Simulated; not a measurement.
V5Ge3 (P6₃/mcm, No. 193, 16 atoms in the cell; start mp-20916)

The numbers are results of r²SCAN-D4 (plane waves, PAW), not measurements.

Run with plane-wave cutoff 500 eV, 6×6×8 k mesh (along the axes of the cell as run), Fermi–Dirac smearing 0.05 eV, spin-polarised start, scalar-relativistic PAW data made under PBE.

Cell (relaxed at this level):

V₅Ge₃ has the hexagonal space group P6₃/mcm (No. 193), Pearson symbol hP16. Lattice parameters: a = b = 7.2408 Å, c = 4.9216 Å, α = β = 90.00°, γ = 120.00°. V1 on 6g sees 2 Ge at 2.476 Å and 3 Ge at 2.612–2.663 Å and 8 V at 3.029–3.052 Å. V2 on 4d is coordinated by 2 V at 2.461 Å and 6 V at 3.029 Å and 6 Ge at 2.553 Å. Ge on 6g sees 9 V at 2.476–2.663 Å and 2 Ge at 2.933 Å. (Neighbours: up to the widest gap in distance over summed covalent radii, below 1.35, at either atom; cation-cation and far metal-metal contacts left out.)

For V5Ge3 (P6₃/mcm, No. 193, 16 atoms in the cell; start mp-20916), the band gap comes out as zero (no gap).

Note: the run is ferrimagnetic, with site moments of about 0.99 μB on V1 and −0.48 μB on V2; this magnetic order was assumed, not searched for or taken from measurement; the relaxation could not lower the start's symmetry, so the cell can be a saddle point above a distorted one.

Spin–orbit coupling is not included.

Computed values are for the static lattice.

A start named mp-… is a Materials Project structure, which need not be a measured phase.
